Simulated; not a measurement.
Consider W$_{2}$C (space group P-3m1, No. 164; a = 3.0415 Å, c = 4.6473 Å). Axes: x lies along a and z along c of the hexagonal cell.

The values are results of Kohn–Sham DFT with the r2SCAN+rVV10 functional, run with PAW and 500 eV plane waves, no spin-orbit coupling, not measurements.

For the base:

| Item | Result |
|---|---|
| Shortest interatomic distance | 2.117 Å |
| Pressure | 0.0 GPa |

Perturbation: the symmetric strain tensor [0.0173 0.0149 0.0056; 0.0149 -0.0052 0.0074; 0.0056 0.0074 0.0178]; the atoms relax in the strained cell.

Problem. What happens to the energy relative to the base?

Solution. The energy grows by 23 meV/atom.

Problem. What happens to the shortest interatomic distance?

Solution. The shortest interatomic distance increases by 0.013 Å to 2.130 Å.

Problem. Predict the new pressure.

Solution. The pressure (mean of the normal stresses, compression positive) goes from zero to -9.6 GPa.

Without a gap, meshes like the base's 18×18×10 leave anisotropic stresses uncertain by several tenths of a GPa, and small strain energies with them. No phonon test of stability was made. All final runs are without spin polarisation.
